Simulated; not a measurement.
Here is the system:

```xyz
2
Lattice="0.0000 2.1665 2.1290 2.1665 0.0000 2.1290 2.1665 2.1665 0.0000" Properties=species:S:1:pos:R:3 pbc="T T T"
C      0.0000     0.0000     0.0000
Ti     2.1665     2.1665     2.1290
```

No spin polarisation.

Computed with plane-wave PAW DFT at the PBE level (unnamed code 420 eV), scalar-relativistic without spin-orbit coupling. k-mesh 23×23×23 (Γ-centred); smearing 0.1 eV (Fermi–Dirac).

Q: What stress (xx, yy, zz, yz, xz, xy; compression positive) does the calculation give?

A: (2.2, 2.2, 9.7, 0.0, 0.0, 0.0) GPa.

Q: Estimate the space group.

A: I4/mmm (No. 139).

The cell is rock-salt TiC (Fm-3m when unstrained) compressed by 1.7% along z and held fixed, which lowers its symmetry and leaves the stress. Run without spin polarisation: TiC.
